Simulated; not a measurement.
# ZnS, response to strain

Base system: ZnS in the wurtzite structure (space group P6_3mc, No. 186; a = 3.845 Å, c = 6.305 Å). Axes: x lies along a and z along c of the hexagonal cell.

Strains are applied to the cell and any free atomic positions relax.

Level of theory: PBE, no SOC.

Notes on the quantities. energy relative to the base: free energy F.

```tsv
uniaxial strain ε_xx (%)	energy relative to the base (meV/atom)
-3	6.8
-2.4	4.3
-1.8	2.4
-1.2	1.1
-0.6	?
0	0.0
```

**Question.** Fit ΔE = Aε² + Bε³ (ε in %) to the rows shown and predict the withheld row.

**Answer.** Least squares on the printed values gives A = 0.728 and B = -0.0090 meV/atom (largest residual 0.0 meV/atom); this predicts 0.3 meV/atom, and the run gives 0.3 meV/atom, in agreement.

Stability against distortions was not tested.
